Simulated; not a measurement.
Cubic (zinc-blende) BN under load (which lowers its space group to R3m), PBE, rigid bands. Condition of this run: biaxial stress in (111) of -9 GPa (compression positive) (the target of the relaxation). Band gap 4.43 eV, N_c = 2.28e19 cm⁻³ and N_v = 3.37e19 cm⁻³ at 300 K, conductivity masses of 0.393 mₑ (electrons) and 0.680 mₑ (holes), both averaged over directions; under this load the holes are much lighter along [111] than in the (111) plane. Take k_BT = 0.02585 eV.

### Question
What thermal injection velocity √(2k_BT/πm) limits a ballistic channel?

### Answer
8.58e6 cm/s for electrons and 6.52e6 cm/s for holes, a ratio of √(m_h/m_e) = 1.32, for dilute carriers.

### Question
Find the intrinsic carrier density and the intrinsic Fermi level.

### Answer
n_i = √(N_c N_v) exp(−E_g/2k_BT) = 2.77e19 × exp(−85.68) = 1.7e-18 cm⁻³. The level lies (k_BT/2) ln(N_v/N_c) = 5 meV from mid-gap (positive towards the conduction band). Each 0.1 eV added to the gap lowers n_i by a factor of 6.9.

### Question
A film of it is 5 nm thick. Estimate the confinement energies in an infinite well.

### Answer
ħ²π²/(2m t²) = 0.376 eV·nm²/(m/mₑ × t²) gives 38.3 meV for electrons and 22.1 meV for holes, so the gap would widen to about 4.49 eV. Finite barriers and nonparabolic bands lower this, and with several valleys or bands the heaviest mass along the normal sets the lowest level, not this average.

Rigid bands with the computed gap; masses take one relaxation time for all states. Spin-orbit coupling is left out. Geometry: cell and atoms relaxed with PBEsol.
